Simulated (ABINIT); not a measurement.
# Predicting one run from its neighbours: the energy against the mesh, BP (R3m, 2 atoms in the cell)

```yaml
crystal:
  lattice:
    - [0.00000, 2.28135, 2.28135]
    - [2.28135, 0.00000, 2.28135]
    - [2.28135, 2.28135, 0.00000]
  atoms:
    - { symbol: B, position: [0.00633, 0.00633, 0.00633] }
    - { symbol: P, position: [0.25000, 0.25000, 0.25000] }
```

Computed with PBE, norm-conserving pseudopotentials (PseudoDojo nc-sr-05 PBE standard) (plane waves; ABINIT).

Base settings: pseudos = [B.upf, P.upf]; ecut = 38 Ha; ixc = 11; occopt = 3; tsmear = 0.00183747 Ha; ngkpt = 7 7 7; nshiftk = 1; shiftk = 0 0 0; potentials = PseudoDojo nc-sr-05 PBE standard; nband = 9.

The last step of the ladder, which sets the zero, is ngkpt = 27 27 27.

The starting cell has typed, rounded lattice constants, without a prior relaxation at this level. Its lattice was rescaled by up to half a per cent. One atom was moved a little off its site on purpose. Forces in the cell shown exceed 1 eV/Å.

In a gapped crystal the sum over the mesh converges exponentially with the size of the supercell that the mesh stands for: ln(ΔF) = a + b·N.

```
ngkpt  divisions along the first axis  F less the last step's (meV/atom)  ln of it
-----  ------------------------------  ---------------------------------  --------
4 4 4                               4                              84.65     4.439
5 5 5                               5                              25.97     3.257
6 6 6                               6                                  ?         ?
7 7 7                               7                               2.97     1.089
8 8 8                               8                               1.07     0.068
```

### Question
Fit the line to the 4 rows given and predict the withheld one.

### Answer
Means: x̄ = 6.0000, ȳ = 2.2132. Σ(x − x̄)(y − ȳ) = -10.91 and Σ(x − x̄)² = 10.00, so b = -1.091 and a = ȳ − b·x̄ = 8.7592; each further division cuts the miss by a factor of 3.0. The largest residual of the fitted rows is 0.047. At x = 6 the line gives 2.213, that is 9.14 meV/atom. The run gave 8.56 meV/atom, a miss of 0.58 meV/atom (7 %). The table is a window of a longer ladder. The rows were chosen because the form fits them, the withheld one included, so this shows the method and is no test of the form.

Left out of this page: 10 runs of the series outside the window shown, repeating another row's setting, or not comparable.
